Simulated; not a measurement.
ZrS2: response to strain

Take ZrS2 in the CdI2 type structure (space group P-3m1, No. 164; a = 3.5781 Å, c = 5.5401 Å; layered, stacked along the Cartesian z axis) as the base. Axes: x lies along a and z along c of the hexagonal cell.

Strains are applied to the cell and any free atomic positions relax; under biaxial strain the out-of-plane vector relaxes too.

Method: PBEsol-D3(BJ) (PAW, no spin-orbit coupling).

```json
[
 {"biaxial strain, plane normal [001], relaxed out of plane (%)": "0", "out-of-plane strain (%)": "0.00"},
 {"biaxial strain, plane normal [001], relaxed out of plane (%)": "0.5", "out-of-plane strain (%)": "-0.17"},
 {"biaxial strain, plane normal [001], relaxed out of plane (%)": "1", "out-of-plane strain (%)": "-0.37"},
 {"biaxial strain, plane normal [001], relaxed out of plane (%)": "1.5", "out-of-plane strain (%)": "-0.56"},
 {"biaxial strain, plane normal [001], relaxed out of plane (%)": "2", "out-of-plane strain (%)": "-0.77"},
 {"biaxial strain, plane normal [001], relaxed out of plane (%)": "2.5", "out-of-plane strain (%)": "?"},
 {"biaxial strain, plane normal [001], relaxed out of plane (%)": "3", "out-of-plane strain (%)": "-1.20"}
]
```

Q: Fit ε⊥ = −νε + γε² (strains in %) to the rows shown and predict the withheld row.

A: Least squares on the printed values gives ν = 0.35 (the biaxial Poisson response) and γ = -0.017 (largest residual 0.01 %); this predicts -0.98 %, and the run gives -0.98 %, in agreement.

No phonon test of stability was made.
